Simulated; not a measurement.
CrAgO₂ (space group R-3m, No. 166; ferromagnetic)

```yaml
crystal:
  lattice:
    - [1.50043, 0.86627, 6.11666]
    - [-1.50043, 0.86627, 6.11666]
    - [0.00000, -1.73255, 6.11666]
  atoms:
    - { symbol: Cr, position: [0.50000, 0.50000, 0.50000] }
    - { symbol: Ag, position: [0.00000, 0.00000, 0.00000] }
    - { symbol: O, position: [0.88711, 0.88711, 0.88711] }
    - { symbol: O, position: [0.11289, 0.11289, 0.11289] }
```

The values are results of DFT with PBEsol+U (U_eff on d states: Cr 3.70 eV), PAW potentials and a 420 eV plane-wave cutoff, no SOC, not measurements. Settings: 13×13×13 k-points, 0.05 eV Fermi–Dirac smearing.

```json
{
 "volume_per_atom": "11.93 Å³",
 "density": "6.68 g/cm³",
 "band_gap": "1.62 eV, indirect, S₂–F (38 % along) → mesh point (0.077, 0.385, 0.385); the lowest empty level at Γ is almost as low, 1.63 eV above the valence band maximum",
 "Electron mass (principal values)": "0.56, 0.62, 1.0 mₑ",
 "magnetic_state": "ferromagnetic",
 "total_energy": "-2997.818 eV/atom (σ→0; compares only within this code and set-up)"
}
```

The magnetic state is the one reached from the starting moments; the real material's order can differ, and small cells can't hold many antiferromagnetic ones. Effective masses come from finite differences of ±0.01 Å⁻¹. No phonon test of stability was made. The U values are a database's picks, fitted on other projectors than the ortho-atomic ones used here.
